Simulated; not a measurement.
Start of a relaxation of (Al,Sc,B)N alloy cell AlSc3B4N8, a hypothetical cell built as wurtzite and first relaxed with a machine-learned potential, which has already taken it far from wurtzite (boron with only three nitrogen neighbours occurs):

```yaml
crystal:
  lattice:
    - [0.32210, -5.27593, -5.04076]
    - [0.05179, 5.45701, -5.23811]
    - [5.95458, -0.24624, 4.90695]
  atoms:
    - { symbol: Al, position: [0.68052, 0.35644, 0.48094] }
    - { symbol: Sc, position: [0.31630, 0.49623, 0.26333] }
    - { symbol: B, position: [0.79001, 0.97143, 0.22101] }
    - { symbol: B, position: [0.40658, 0.95780, 0.97167] }
    - { symbol: B, position: [0.61130, 0.76994, 0.76951] }
    - { symbol: Sc, position: [0.07366, 0.21341, 0.72418] }
    - { symbol: B, position: [0.26956, 0.80367, 0.62009] }
    - { symbol: Al, position: [0.86879, 0.60779, 0.98991] }
    - { symbol: Sc, position: [0.19958, 0.06619, 0.31140] }
    - { symbol: Sc, position: [0.78821, 0.21527, 0.04494] }
    - { symbol: B, position: [0.28975, 0.68300, 0.05452] }
    - { symbol: Sc, position: [0.00711, 0.82166, 0.76481] }
    - { symbol: B, position: [0.15533, 0.42981, 0.49258] }
    - { symbol: Sc, position: [0.62752, 0.95661, 0.49308] }
    - { symbol: B, position: [0.57957, 0.49645, 0.12962] }
    - { symbol: B, position: [0.47118, 0.33977, 0.71840] }
    - { symbol: N, position: [0.51440, 0.21303, 0.53984] }
    - { symbol: N, position: [0.09726, 0.29266, 0.25886] }
    - { symbol: N, position: [0.48626, 0.66704, 0.17989] }
    - { symbol: N, position: [0.28370, 0.87357, 0.04597] }
    - { symbol: N, position: [0.26349, 0.36277, 0.64679] }
    - { symbol: N, position: [0.87180, 0.06255, 0.78840] }
    - { symbol: N, position: [0.11261, 0.62705, 0.54431] }
    - { symbol: N, position: [0.63846, 0.42409, 0.94633] }
    - { symbol: N, position: [0.59015, 0.38563, 0.23951] }
    - { symbol: N, position: [0.10977, 0.52754, 0.98923] }
    - { symbol: N, position: [0.61989, 0.92400, 0.99549] }
    - { symbol: N, position: [0.28205, 0.00502, 0.79969] }
    - { symbol: N, position: [0.45327, 0.77139, 0.58323] }
    - { symbol: N, position: [0.81149, 0.14206, 0.42318] }
    - { symbol: N, position: [0.94277, 0.86265, 0.22973] }
    - { symbol: N, position: [0.74765, 0.63349, 0.73958] }
```

These are PBE (plane waves to 420 eV, PAW) values and carry that method's errors. No spin–orbit coupling. Its k-point mesh 4×4×4, Fermi–Dirac width 0.01 eV.

Held fixed: nothing of the cell; free forces relaxed under 0.03 eV/Å.

Question: What does it relax into, and how much energy is released?

Answer: The energy falls by 0.299 eV, and the end has space group P1.

```yaml
crystal:
  lattice:
    - [0.29418, -5.30764, -5.07153]
    - [0.09837, 5.43376, -5.20815]
    - [5.99360, -0.17653, 4.89786]
  atoms:
    - { symbol: Al, position: [0.67692, 0.35029, 0.47440] }
    - { symbol: Sc, position: [0.32075, 0.49874, 0.26113] }
    - { symbol: B, position: [0.79024, 0.96629, 0.21313] }
    - { symbol: B, position: [0.40863, 0.96176, 0.97212] }
    - { symbol: B, position: [0.60465, 0.76564, 0.76027] }
    - { symbol: Sc, position: [0.08037, 0.21029, 0.73101] }
    - { symbol: B, position: [0.26081, 0.79798, 0.62556] }
    - { symbol: Al, position: [0.86913, 0.60332, 0.98249] }
    - { symbol: Sc, position: [0.20158, 0.08158, 0.32212] }
    - { symbol: Sc, position: [0.78762, 0.20523, 0.03200] }
    - { symbol: B, position: [0.29832, 0.69218, 0.05955] }
    - { symbol: Sc, position: [0.01173, 0.82339, 0.78769] }
    - { symbol: B, position: [0.15194, 0.43248, 0.49776] }
    - { symbol: Sc, position: [0.62670, 0.95974, 0.48684] }
    - { symbol: B, position: [0.57943, 0.49308, 0.12667] }
    - { symbol: B, position: [0.47542, 0.34060, 0.72083] }
    - { symbol: N, position: [0.51712, 0.21606, 0.54261] }
    - { symbol: N, position: [0.09896, 0.30877, 0.26677] }
    - { symbol: N, position: [0.49555, 0.66998, 0.17771] }
    - { symbol: N, position: [0.29476, 0.89454, 0.06638] }
    - { symbol: N, position: [0.26469, 0.36193, 0.65218] }
    - { symbol: N, position: [0.86668, 0.05609, 0.78087] }
    - { symbol: N, position: [0.10615, 0.63095, 0.56781] }
    - { symbol: N, position: [0.64279, 0.42213, 0.94845] }
    - { symbol: N, position: [0.58013, 0.37398, 0.22912] }
    - { symbol: N, position: [0.11693, 0.53145, 0.98875] }
    - { symbol: N, position: [0.61482, 0.91695, 0.98754] }
    - { symbol: N, position: [0.27647, 0.00548, 0.79848] }
    - { symbol: N, position: [0.43589, 0.76111, 0.57378] }
    - { symbol: N, position: [0.81525, 0.13806, 0.41905] }
    - { symbol: N, position: [0.94822, 0.86122, 0.21552] }
    - { symbol: N, position: [0.74135, 0.62873, 0.73141] }
```
